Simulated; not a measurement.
Worked example: relaxation of the atoms of ScIn3 (P1, 4 atoms in the cell).

Method: LDA (PW92), default PAW files made with PBE (plane waves).

The change in words: atoms moved at random; scf.convergence.dr2_threshold: default (1e-07 eV) → 0.001 eV; relax: default → atoms; relax.f_tol: default → 0.03 eV/Å. Reference geometry:
```yaml
crystal:
  lattice:
    - [4.46000, 0.00000, 0.00000]
    - [0.00000, 4.46000, 0.00000]
    - [0.00000, 0.00000, 4.46000]
  atoms:
    - { symbol: In, position: [0.00000, 0.50000, 0.50000] }
    - { symbol: In, position: [0.50000, 0.00000, 0.50000] }
    - { symbol: In, position: [0.50000, 0.50000, 0.00000] }
    - { symbol: Sc, position: [0.00000, 0.00000, 0.00000] }
```

Reference input (self-consistent single point, DFT, LDA (PW92), plane waves, default PAW files made with PBE): kpoints.mp_grid.grid = 8 8 8; hamiltonian.xc = lda; hamiltonian.pseudopotentials = {kind: paw} (the program's default PAW files); scf.occupations.method = fermi_dirac; scf.occupations.width = 0.0073 Ry. This run's input differs from it in these lines:

Input:
```diff
@@ -7,6 +7,6 @@
   atoms:
-    - { symbol: In, position_ang: [0.000000, 2.230000, 2.230000] }
-    - { symbol: In, position_ang: [2.230000, 0.000000, 2.230000] }
-    - { symbol: In, position_ang: [2.230000, 2.230000, 0.000000] }
-    - { symbol: Sc, position_ang: [0.000000, 0.000000, 0.000000] }
+    - { symbol: In, position_ang: [0.029744, 2.234157, 2.223372] }
+    - { symbol: In, position_ang: [2.242720, -0.026840, 2.226084] }
+    - { symbol: In, position_ang: [2.196956, 2.211179, -0.005820] }
+    - { symbol: Sc, position_ang: [-0.009420, 0.041505, 0.016364] }
 kpoints:
@@ -18,2 +18,5 @@
   occupations: { method: fermi_dirac, width: 0.0073 Ry }
+  convergence: { dr2_threshold: 1.0e-03 eV }
+relax:
+  f_tol: 0.03
 output:
```

The program printed (abridged):

```
   [... SCF lines of the steps left out ...]
relax step   1: F+E_penalty+E_count = -18462.11546544 eV  Δ(F+E_penalty+E_count) = +0.000e0 eV  max|allowed force component| = 1.980e-1 eV/Å  Δτ_max = 0.0000 Å  (6 SCF iters, accepted)
relax step   2: F+E_penalty+E_count = -18462.12587281 eV  Δ(F+E_penalty+E_count) = -1.041e-2 eV  max|allowed force component| = 5.971e-2 eV/Å  Δτ_max = 0.0562 Å  (4 SCF iters, accepted)
relax step   3: F+E_penalty+E_count = -18462.12690189 eV  Δ(F+E_penalty+E_count) = -1.029e-3 eV  max|allowed force component| = 1.156e-2 eV/Å  Δτ_max = 0.0114 Å  (2 SCF iters, accepted)
Stability not checked: this state was not tested for a lower state beside it, because too few of the mixer's solves of this state at the end of the SCF gave a …
Free energy (F): -18462.126902 eV
Internal energy: -18462.070810 eV  (E = F + TS)
E sigma→0 (E₀):  -18462.098856 eV
Entropy (-TS):   -0.056092 eV (-14.023 meV/atom)
Fermi energy:    11.946532 eV
--- Forces (eV/Å), atoms counted from 1 ---
  atom   1  In     0.00061465    -0.00310136    -0.00157948
  atom   2  In    -0.00217088    -0.00005541    -0.00159379
  atom   3  In    -0.00122977    -0.00256987     0.00007293
  atom   4  Sc     0.00577522     0.01350434     0.00712348
--- Stress (GPa, compression-positive) ---
       -2.852107       0.000123       0.000086
   [... lines left out ...]
  atoms:
    - { symbol: In, position: [3.3365143441778364e-6, 0.5000194788354139, 0.5000026700491478] }
    - { symbol: In, position: [0.5000272269355907, 1.7076917243748746e-5, 0.5000024154919094] }
    - { symbol: In, position: [0.49997673705973583, 0.49999011325454784, 9.68103086997839e-6] }
    - { symbol: Sc, position: [-7.300509670841839e-6, -2.6444791958982385e-5, -1.4766571927196648e-5] }
```

The run converged.  The full log also holds: “iter 4 did not close the SCF: its close was put off for the readings that it lacked (scf_convergence_deferred on its scf_iter line)”. The full log also holds: “iter 5 did not close the SCF: its close was put off for the readings that it lacked (scf_convergence_deferred on its scf_iter line)”.

Summary of the result:
| Property | Value |
|---|---|
| Free energy E − TS (on the zero of these files) | -18462.1269 eV |
| Fermi level (on the code's own zero) | 11.95 eV |
| Pressure | -2.85 GPa |
| Largest force (vector length) | 0.016 eV/Å |
| Relaxation steps | 3 |

The starting cell comes from a database of published, mostly measured structures (it also holds non-ambient and calculated ones), without a prior relaxation at this level. For this run, on top of that: atoms moved at random. The relaxation brings them back almost exactly to the ideal cubic sites, where the forces vanish by symmetry, so the forces left at the end are mostly error from the loose SCF threshold (0.001 eV). The program's pressure includes its estimate of the finite-basis (Pulay) stress.

Cost on one core of a shared machine: roughly 2 min.
